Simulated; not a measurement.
Start of a relaxation of (MgTe)4/(CdSe)2 zinc blende (111) superlattice on CdSe (MgTe and CdSe held in this type, which need not be the stable form):

```xyz
12
Lattice="4.3813 0.0000 0.0000 -2.1906 3.7943 0.0000 0.0000 0.0000 22.6384" Properties=species:S:1:pos:R:3 pbc="T T T"
Mg     0.0000     0.0000     0.0000
Te     0.0000     0.0000     2.9032
Mg     0.0000     2.5295     3.8710
Te     0.0000     2.5295     6.7742
Mg     2.1906     1.2648     7.7420
Te     2.1906     1.2648    10.6452
Mg     0.0000     0.0000    11.6130
Te     0.0000     0.0000    14.5162
Cd     0.0000     2.5295    15.4472
Se     0.0000     2.5295    18.1301
Cd     2.1906     1.2648    19.0244
Se     2.1906     1.2648    21.7073
```

Computed with PBE (plane waves to 420 eV, PAW). Scalar-relativistic, without spin–orbit coupling. Its k-point mesh 6×6×1, Fermi–Dirac width 0.01 eV.

Held fixed: cell quantities a, b, angles; free forces relaxed under 0.02 eV/Å.

### Question
What does it relax into, and how much energy is released?

### Answer
The energy falls by 0.255 eV, and the end has space group P3m1, which the start had and the run cannot lower.

```xyz
12
Lattice="4.3813 0.0000 0.0000 -2.1906 3.7943 0.0000 0.0000 0.0000 22.7120" Properties=species:S:1:pos:R:3 pbc="T T T"
Mg     0.0000     0.0000    -0.0479
Te     0.0000     0.0000     2.7645
Mg     0.0000     2.5295     3.8595
Te     0.0000     2.5295     6.6659
Mg     2.1906     1.2648     7.7602
Te     2.1906     1.2648    10.5674
Mg     0.0000     0.0000    11.6612
Te     0.0000     0.0000    14.4692
Cd     0.0000     2.5295    15.6552
Se     0.0000     2.5295    18.3192
Cd     2.1906     1.2648    19.2232
Se     2.1906     1.2648    21.9067
```
